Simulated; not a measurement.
The slab is beta-cristobalite SiO2(111) with single silanols, 2x2 cell, lowest Si atoms H-capped and held; cell 10.3 x 10.3 Å at 60°; in-plane lattice constant set by hand; about 7 Å thick over the host's atoms, 24 atoms held. These are PBE-D3(BJ) (plane waves to 420 eV, PAW) values and carry that method's errors. Sampling: 1x1x1 k points. The slab states were run without spin polarisation. No spin-orbit coupling. A thicker slab, a larger cell or a denser mesh can move such energies by a tenth of an eV or more. Energies are static: no zero-point or thermal part. Each state was relaxed from one prepared geometry.

One SnMe4 a cell is brought to beta-cristobalite SiO2(111) with single silanols. Relaxed result near the molecule:

```csv
atom,x (Å),y (Å),z (Å)
O(29),5.952,5.197,7.508
O(41),8.514,5.684,7.149
O(48),4.791,8.631,9.202
H(49),4.343,9.320,9.711
O(50),7.723,4.119,9.175
H(51),8.420,4.626,9.616
O(52),2.399,4.064,9.204
H(53),3.060,4.546,9.733
O(54),10.123,8.730,9.226
H(55),9.270,8.391,9.547
Sn(a0),6.357,6.122,12.017
C(a1),4.644,5.468,10.870
H(a2),4.232,6.329,10.330
H(a3),5.007,4.712,10.164
H(a4),3.898,5.040,11.552
C(a5),5.711,7.399,13.643
H(a6),5.016,6.854,14.292
H(a7),6.574,7.719,14.239
H(a8),5.204,8.286,13.246
C(a9),7.706,7.231,10.717
H(a10),7.634,8.298,10.965
H(a11),8.736,6.884,10.874
H(a12),7.402,7.082,9.675
C(a13),7.379,4.379,12.799
H(a14),8.331,4.663,13.261
H(a15),6.754,3.886,13.553
H(a16),7.567,3.671,11.983
```

**Question.** What is the adsorption energy against the free SnMe4 and the slab before, and how much of it is dispersion?

**Answer.** -0.54 eV (negative: bound); the D3 term gives -0.44 eV of it. Its closest contacts to the rest of the cell: H(a3)...H(53) 2.00 Å, H(a4)...H(53) 2.06 Å, H(a11)...H(55) 2.08 Å.

Here SnMe4 is tetramethyltin. The cristobalite slab is an idealised model of a hydroxylated silica surface, not a relaxed bulk phase.
